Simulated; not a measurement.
## GaSb, thickness series

Consider GaSb in the zinc blende structure (space group F-43m, No. 216).

```yaml
crystal:
  lattice:
    - [0.00000, 3.05574, 3.05574]
    - [3.05574, 0.00000, 3.05574]
    - [3.05574, 3.05574, 0.00000]
  atoms:
    - { symbol: Sb, position: [0.75000, 0.75000, 0.75000] }
    - { symbol: Ga, position: [0.00000, 0.00000, 0.00000] }
```

Cartesian axes are those of the cell as printed.

Free-standing slabs (2 atom(s) a layer) normal to [110] with 15 Å of vacuum; in-plane cell held at bulk.

Calculations: Kohn–Sham DFT with the PBEsol functional, run with PAW and 420 eV plane waves, scalar-relativistic without spin-orbit coupling.

Notes on the quantities. excess energy per area of both faces: slab less bulk energy over the cell's area: twice a surface energy; uncertain by up to 0.08 J/m².

```json
[
 {"case": "base", "shortest interatomic distance": "2.646 Å", "excess energy per area of both faces": "–", "band gap": "zero", "thickness between the outermost nuclei": "–"},
 {"case": "1 layer", "shortest interatomic distance": "2.505 Å", "excess energy per area of both faces": "–", "band gap": "zero", "thickness between the outermost nuclei": "–"},
 {"case": "2 layers", "shortest interatomic distance": "2.605 Å", "excess energy per area of both faces": "0.94 J/m²", "band gap": "0.91 eV", "thickness between the outermost nuclei": "2.75 Å"},
 {"case": "3 layers", "shortest interatomic distance": "2.636 Å", "excess energy per area of both faces": "1.17 J/m²", "band gap": "zero", "thickness between the outermost nuclei": "4.84 Å"},
 {"case": "4 layers", "shortest interatomic distance": "2.625 Å", "excess energy per area of both faces": "1.11 J/m²", "band gap": "0.50 eV", "thickness between the outermost nuclei": "7.07 Å"},
 {"case": "5 layers", "shortest interatomic distance": "(withheld)", "excess energy per area of both faces": "1.1 J/m²", "band gap": "0.43 eV", "thickness between the outermost nuclei": "9.16 Å"},
 {"case": "6 layers", "shortest interatomic distance": "2.622 Å", "excess energy per area of both faces": "1.1 J/m²", "band gap": "0.43 eV", "thickness between the outermost nuclei": "11.36 Å"},
 {"case": "7 layers", "shortest interatomic distance": "2.618 Å", "excess energy per area of both faces": "1.1 J/m²", "band gap": "0.29 eV", "thickness between the outermost nuclei": "13.49 Å"}
]
```

**Question.** What belongs in the blanks?

**Answer.** 
- 5 layers, shortest interatomic distance: 2.615 Å

Slab and bulk use different k-meshes, which limits the precision of the excess energy. With Sb present, leaving out spin-orbit coupling can change the band edges. No phonon test of stability was made. The final runs are not spin-polarised. A zero or small gap of GaSb can be the functional's error rather than a property of the material.
